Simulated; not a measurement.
## Nb2O5 (C2/m, No. 12, 7 atoms in the cell; start mp-1595)

Method: r²SCAN+rVV10 (plane waves, PAW).

Run with plane-wave cutoff 500 eV, 10×10×10 k mesh, Fermi–Dirac smearing 0.05 eV, no spin polarisation, scalar-relativistic PAW data made under PBE.

Cell (relaxed at this level):

```cif
data_Nb4O10
_chemical_formula_sum 'Nb4 O10'
_space_group_name_H-M_alt 'C2/m'
_space_group_IT_number 12
_space_group_name_Hall '-C 2y'
_cell_length_a 12.87510
_cell_length_b 3.81677
_cell_length_c 3.96749
_cell_angle_alpha 90.000
_cell_angle_beta 90.716
_cell_angle_gamma 90.000
loop_
_space_group_symop_operation_xyz
  'x, y, z'
  '-x, -y, -z'
  '-x, y, -z'
  'x, -y, z'
  'x+1/2, y+1/2, z'
  '-x+1/2, -y+1/2, -z'
  '-x+1/2, y+1/2, -z'
  'x+1/2, -y+1/2, z'
loop_
_atom_site_label
_atom_site_type_symbol
_atom_site_symmetry_multiplicity
_atom_site_Wyckoff_symbol
_atom_site_fract_x
_atom_site_fract_y
_atom_site_fract_z
_atom_site_occupancy
Nb1 Nb 4 i 0.14641 0.00000 0.06614 1
O1 O 4 i 0.14912 0.00000 0.51415 1
O2 O 2 a 0.00000 0.00000 0.00000 1
O3 O 4 i 0.18476 0.50000 0.00385 1
```
(The calculation used a cell of 7 atoms; values per cell refer to that cell.)

band gap: 2.70 eV (on the SCF k mesh)

Note: the relaxation could not lower the start's symmetry, so the cell can be a saddle point above a distorted one.

Spin–orbit coupling is not included.

Cost on a shared machine: roughly 11 core-minutes.

A start named mp-… is a Materials Project structure, which need not be a measured phase.
